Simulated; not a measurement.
The parent structure is MnSi (space group P2_13, No. 198; a = 4.518 Å; ferromagnetic). Axes: x, y, z lie along the cube axes.

Level of theory: PBE (PAW, scalar-relativistic without spin-orbit coupling).

Base values:

The pressure comes out as 0.0 GPa and the magnetic state is ferromagnetic. The largest site moment is 0.98 μB and the volume per atom is 11.53 Å³.

Modification: biaxial strain +1.90 %, plane normal [001], relaxed out of plane (Cartesian); in-plane vectors clamped, the third vector and the atoms free.

**Question.** Estimate the effect on the pressure.

**Answer.** The pressure (mean of the normal stresses, compression positive) goes from zero to -5.1 GPa.

**Question.** Estimate the effect on the magnetic state.

**Answer.** The magnetic state is still ferromagnetic.

**Question.** Estimate the effect on the largest site moment.

**Answer.** The largest site moment stays essentially unchanged (0.98 μB against 1.00 μB).

**Question.** What happens to the volume per atom?

**Answer.** The volume per atom increases by 0.317 Å³, from 11.53 Å³ to 11.84 Å³.

**Question.** Estimate the effect on the energy relative to the base.

**Answer.** The energy goes up by 11 meV/atom.

The magnetic state is the one reached from the starting moments; the real material's order can differ, and small cells can't hold many antiferromagnetic ones. Without a gap, meshes like the base's 10×10×10 leave anisotropic stresses uncertain by several tenths of a GPa, and small strain energies with them. Stability against distortions was not tested.
